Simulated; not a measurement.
GaN, pressure series

The parent structure is GaN in the wurtzite structure (space group P6_3mc, No. 186; a = 3.1518 Å, c = 5.1383 Å).

Cell and atoms are relaxed at each pressure.

Computed with LDA/PAW, no spin-orbit coupling.

| pressure (GPa) | band gap (eV) |
|---|---|
| -2 | 2.06 |
| -1 | 2.10 |
| 0 | 2.13 |
| 0.9 | 2.16 |
| 2.1 | 2.20 |
| 4.5 | 2.27 |
| 9 | ? |
| 15 | 2.56 |

Task: Fit E_g = E₀ + αP + βP² to the rows shown and predict the withheld row.

Result: Least squares on the printed values gives E₀ = 2.13 eV, α = 32.9 meV/GPa, β = -0.29 meV/GPa² (largest residual 0.00 eV); this predicts 2.40 eV, and the run gives 2.40 eV, in agreement.

Load acts through the strain it causes; cell and atoms are relaxed under it. No phonon test of stability was made. Under enough pressure GaN turns to the denser rocksalt structure, which was not computed; that transition lies well above the 15 GPa reached here.
